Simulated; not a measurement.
## YN under a change: uniaxial stress, 3 GPa compression along z

Base system: YN in the rock salt structure (space group Fm-3m, No. 225; a = 4.8957 Å). Axes: x, y, z lie along the cube axes.

It is then changed as follows: uniaxial stress, 3 GPa compression along z; all other stress components relax to zero.

Computed with r2SCAN (PAW; 500 eV plane waves; no spin-orbit coupling). Settings: 12×12×12 k-points, 0.05 eV Fermi–Dirac smearing.

```json
[
 {"quantity": "space group", "base": "Fm-3m (No. 225)", "changed": "I4/mmm (No. 139)", "shift": "–"},
 {"quantity": "shortest interatomic distance", "base": "2.448 Å", "changed": "2.425 Å", "shift": "-0.023 Å"},
 {"quantity": "energy relative to the base (free energy F)", "base": "0 meV/atom", "changed": "+1.3 meV/atom", "shift": "+1.3 meV/atom"},
 {"quantity": "band gap", "base": "0.58 eV", "changed": "0.52 eV", "shift": "-0.067 eV"},
 {"quantity": "gap character", "base": "–", "changed": "indirect, Γ → M", "shift": "–"},
 {"quantity": "smallest direct gap", "base": "0.98 eV", "changed": "0.94 eV", "shift": "-0.04 eV"},
 {"quantity": "electron mass", "base": "1.3 mₑ along k, 0.15 mₑ across (at X)", "changed": "1.3 mₑ along k, 0.15 mₑ across (at M, the base's X along [001])", "shift": "–"},
 {"quantity": "valence-band top at Γ (three highest levels, from the VBM)", "base": "0.00, 0.00, 0.00 eV", "changed": "0.00, -0.05, -0.05 eV", "shift": "–"},
 {"quantity": "valley order (the lowest conduction-band minima on the path, energy above the VBM, named in the base's zone)", "base": "X along ⟨100⟩ 0.58 eV", "changed": "X along [001] 0.52 eV; X along [100] 0.55 eV", "shift": "–"},
 {"quantity": "strain response (xx, yy, zz)", "base": "–", "changed": "(+0.20, +0.20, −0.94) %", "shift": "–"},
 {"quantity": "secant Young's modulus along z", "base": "–", "changed": "320 GPa", "shift": "–"},
 {"quantity": "mean lateral Poisson ratio", "base": "–", "changed": "0.21", "shift": "–"}
]
```

Cost of the whole job for the changed cell (relaxation, final SCF and bands): around 40 core-seconds (rough).

Masses are band curvatures over ±0.01 Å⁻¹ around the edge. Along k means along the line from Γ to the band edge. Stability under load was not tested beyond the relaxation. Labels are those of the standard path for the cell's own space group.
